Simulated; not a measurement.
We look at the reaction energy. Reaction: 1/2 Au (fcc) + 1/2 Cu (fcc) → 1/2 CuAu (P4/mmm). A negative value means that the right-hand side lies lower.

CuAu (P4/mmm), 32 atoms in the cell, a perfect crystal, built as a supercell of CuAu's own relaxed cell; spin state with PBE: run without spin, k-point mesh 5×5×5 on the run's own vectors.

Au (fcc, Fm-3m), 1 atom in the cell, k-point mesh 24×24×24 on the run's own vectors. Conventional cell: a = b = c = 4.1579 Å, α = β = γ = 90.00°.

Cu (fcc, Fm-3m), 1 atom in the cell; spin state with PBE: run without spin, k-point mesh 28×28×28 on the run's own vectors. Conventional cell: a = b = c = 3.630 Å, α = β = γ = 90.00°.

Plane-wave PAW calculations with the program, its default PAW set, cutoff 420 eV, 500 eV for r2SCAN. The structures are at rest with PBE; other levels are single points on them. Neutral cells; Fermi-Dirac smearing of at most 0.10 eV in the solids, energies taken to zero width. The lattices are those relaxed with PBE, so at other levels the solids can be strained, which adds to the spread. A dispersion term (D3(BJ), or D4 for r2SCAN) was computed beside these levels and is taken off wherever the name lacks it. No zero-point or thermal terms. Cells are local rest points, mostly with their start's symmetry. Spin-orbit coupling is left out.

Q: What is the computed value (PBE)?

A: -0.05 eV, for 1/2 Au (fcc) + 1/2 Cu (fcc) → 1/2 CuAu (P4/mmm).

Q: List the value at the remaining levels and say how far they part.

A: 
```csv
Functional,value (eV),less PBE
r2SCAN,-0.05,0.00
```

The levels span only 0.00 eV, too little to tell them apart.
